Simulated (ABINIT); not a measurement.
**Worked example: self-consistent single point of RbTl3 (Fm-3m, 4 atoms in the cell) in ABINIT**

Computed with LDA (PW92), norm-conserving pseudopotentials (PseudoDojo nc-sr-04 LDA standard) (plane waves; ABINIT).

Input as run:

```
# RbTl3, PseudoDojo nc-sr-04 LDA standard
pp_dirpath "./"
pseudos "Rb.upf, Tl.upf"
acell 11.1725250836 11.1725250836 11.1725250836
rprim
         0.0000000000    0.7071067812    0.7071067812
         0.7071067812    0.0000000000    0.7071067812
         0.7071067812    0.7071067812    0.0000000000
natom 4
ntypat 2
znucl 37 81
typat 1 2 2 2
xred
         0.0000000000    0.0000000000    0.0000000000
         0.2500000000    0.2500000000    0.2500000000
         0.7500000000    0.7500000000    0.7500000000
         0.5000000000    0.5000000000    0.5000000000
ecut 62 Ry
occopt 7
tsmear 0.1 eV
nband 31
kptopt 1
ngkpt 7 7 7
nshiftk 1
shiftk 0 0 0
nstep 60
toldfe 1.0e-09
prtwf 0
prtden 0
prtvol 1
enunit 2
```

Output, abridged:

```
 Symmetries : space group Fm -3 m (#225); Bravais cF (face-center cubic)

 -outvars: echo values of preprocessed input variables --------
            acell      1.1172525084E+01  1.1172525084E+01  1.1172525084E+01 Bohr
             ecut      3.10000000E+01 Hartree
           enunit           2
              ixc       -1012
         kptrlatt        7    0    0      0    7    0      0    0    7
          kptrlen      7.82076756E+01
            natom           4
            nband          31
            ngfft          60      60      60
             nkpt          20
            nstep          60
             nsym          48
           ntypat           2
           occopt           7
            rprim      0.0000000000E+00  7.0710678120E-01  7.0710678120E-01
                       7.0710678120E-01  0.0000000000E+00  7.0710678120E-01
                       7.0710678120E-01  7.0710678120E-01  0.0000000000E+00
          spgroup         225
           toldfe      1.00000000E-09 Hartree
           tsmear      3.67493254E-03 Hartree
            typat      1  2  2  2
             xred      0.0000000000E+00  0.0000000000E+00  0.0000000000E+00
                       2.5000000000E-01  2.5000000000E-01  2.5000000000E-01
                       7.5000000000E-01  7.5000000000E-01  7.5000000000E-01
                       5.0000000000E-01  5.0000000000E-01  5.0000000000E-01
            znucl       37.00000   81.00000

== DATASET  1 ==================================================================

 Real(R)+Recip(G) space primitive vectors, cartesian coordinates (Bohr,Bohr^-1):
 R(1)=  0.0000000  7.9001682  7.9001682  G(1)= -0.0632898  0.0632898  0.0632898
 R(2)=  7.9001682  0.0000000  7.9001682  G(2)=  0.0632898 -0.0632898  0.0632898
 R(3)=  7.9001682  7.9001682  0.0000000  G(3)=  0.0632898  0.0632898 -0.0632898
 Unit cell volume ucvol=  9.8614100E+02 bohr^3
 Angles (23,13,12)=  6.00000000E+01  6.00000000E+01  6.00000000E+01 degrees

 getcut: wavevector=  0.0000  0.0000  0.0000  ngfft=  60  60  60
         ecut(hartree)=     31.000   => boxcut(ratio)=   2.14266

12 -1012 2 -1 2226                            pspcod,pspxc,lmax,lloc,mmax
     nproj     2     2     2

12 -1012 2 -1 1936                            pspcod,pspxc,lmax,lloc,mmax
     nproj     2     2     2

   6.99898803E+03                                ecore*ucvol(ha*bohr**3)

_setup2: Arith. and geom. avg. npw (full set) are    8130.085    8130.063

--- !BeginCycle
solver: {iscf: 7, nstep: 60, nline: 4, wfoptalg: 0, }
tolerances: {toldfe: 1.00E-09, }
...

     iter   Etot(hartree)      deltaE(h)  residm     vres2
 ETOT  1  -208.26673730164    -2.083E+02 4.164E-01 7.927E+01
 ETOT  2  -209.11911000473    -8.524E-01 2.009E-02 7.239E+01
 ETOT  3  -209.12619039414    -7.080E-03 4.445E-03 1.388E+01
 ETOT  4  -209.12680194413    -6.115E-04 1.550E-03 4.669E+00
 ETOT  5  -209.12705714026    -2.552E-04 3.965E-04 2.665E-01
 ETOT  6  -209.12707127193    -1.413E-05 3.360E-04 9.773E-04
 ETOT  7  -209.12707133212    -6.019E-08 1.534E-04 3.081E-04
 ETOT  8  -209.12707135463    -2.250E-08 1.196E-04 5.720E-07
 ETOT  9  -209.12707135473    -1.075E-10 1.496E-04 7.064E-08
 ETOT 10  -209.12707135472     1.071E-11 1.113E-04 2.813E-10

 At SCF step   10, etot is converged :
  for the second time, diff in etot=  1.071E-11 < toldfe=  1.000E-09

 Cartesian components of stress tensor (hartree/bohr^3)
  sigma(1 1)=  1.24820643E-04  sigma(3 2)=  0.00000000E+00
  sigma(2 2)=  1.24820643E-04  sigma(3 1)=  0.00000000E+00
  sigma(3 3)=  1.24820643E-04  sigma(2 1)=  0.00000000E+00

 ----iterations are completed or convergence reached----

 reduced coordinates (array xred) for    4 atoms
       0.000000000000      0.000000000000      0.000000000000
       0.250000000000      0.250000000000      0.250000000000
       0.750000000000      0.750000000000      0.750000000000
       0.500000000000      0.500000000000      0.500000000000
 cartesian forces (eV/Angstrom) at end:
    1     -0.00000000000000    -0.00000000000000    -0.00000000000000
    2     -0.00000000000000    -0.00000000000000    -0.00000000000000
    3     -0.00000000000000    -0.00000000000000    -0.00000000000000
    4     -0.00000000000000    -0.00000000000000    -0.00000000000000
 frms,max,avg= 0.0000000E+00 0.0000000E+00   0.000E+00  0.000E+00  0.000E+00 e/A
 length scales= 11.172525083600 11.172525083600 11.172525083600 bohr
              =  5.912245636641  5.912245636641  5.912245636641 angstroms
 Fermi (or HOMO) energy (hartree) =   0.11477   Average Vxc (hartree)=  -0.34570
 Eigenvalues (hartree) for nkpt=  20  k points:
 kpt#   1, nband= 31, wtk=  0.00292, kpt=  0.0000  0.0000  0.0000 (reduced coord)
  -0.89455   -0.32172   -0.32172   -0.32172   -0.30905   -0.30905   -0.30620   -0.30620
  -0.30620   -0.30159   -0.30159   -0.29724   -0.29724   -0.29724   -0.29425   -0.29425
  -0.29409   -0.29409   -0.29409   -0.18525   -0.06566   -0.01979    0.11516    0.11516
   0.11516    0.15095    0.15095    0.15095    0.26276    0.26292    0.26300
      occupation numbers for kpt#   1
   2.00000    2.00000    2.00000    2.00000    2.00000    2.00000    2.00000    2.00000
   2.00000    2.00000    2.00000    2.00000    2.00000    2.00000    2.00000    2.00000
   2.00000    2.00000    2.00000    2.00000    2.00000    2.00000    0.88122    0.88122
   0.88122    0.00000    0.00000    0.00000    0.00000    0.00000    0.00000
 prteigrs : prtvol=0 or 1, do not print more k-points.

 Fermi (or HOMO) energy (eV) =   3.12302   Average Vxc (eV)=  -9.40701
 Eigenvalues (   eV  ) for nkpt=  20  k points:
 kpt#   1, nband= 31, wtk=  0.00292, kpt=  0.0000  0.0000  0.0000 (reduced coord)
 -24.34185   -8.75454   -8.75454   -8.75454   -8.40974   -8.40974   -8.33226   -8.33226
  -8.33226   -8.20666   -8.20666   -8.08821   -8.08821   -8.08821   -8.00687   -8.00687
  -8.00266   -8.00266   -8.00266   -5.04086   -1.78679   -0.53842    3.13358    3.13358
   3.13358    4.10748    4.10748    4.10748    7.14999    7.15433    7.15661
 prteigrs : prtvol=0 or 1, do not print more k-points.

--- !EnergyTerms
comment             : Components of total free energy in Hartree
kinetic             :  1.01028557990755E+02
hartree             :  4.16320999605783E+01
xc                  : -6.37687059745920E+01
Ewald energy        : -1.34068057967082E+02
psp_core            :  7.09735018083024E+00
local_psp           : -1.28413025914726E+02
non_local_psp       : -3.26348774820168E+01
internal            : -2.09126659206253E+02
'-kT*entropy'       : -4.12148470939355E-04
total_energy        : -2.09127071354724E+02
total_energy_eV     : -5.69063701415101E+03
band_energy         : -1.29932047953564E+01
...

-Cartesian components of stress tensor (GPa)         [Pressure= -3.6723E+00 GPa]
- sigma(1 1)=  3.67234949E+00  sigma(3 2)=  0.00000000E+00
- sigma(2 2)=  3.67234949E+00  sigma(3 1)=  0.00000000E+00
- sigma(3 3)=  3.67234949E+00  sigma(2 1)=  0.00000000E+00

 Calculation completed.
```

The run converged in 10 iterations.

The starting cell comes from a database of computed structures (which also holds hypothetical and non-ambient phases and stackings), without a prior relaxation at this level. Its lattice was rescaled by a random factor within 2.5 % of one. With a pressure of about -4 GPa the cell is away from its equilibrium volume at this level.

Cost on one core of a shared machine: roughly 2 min.
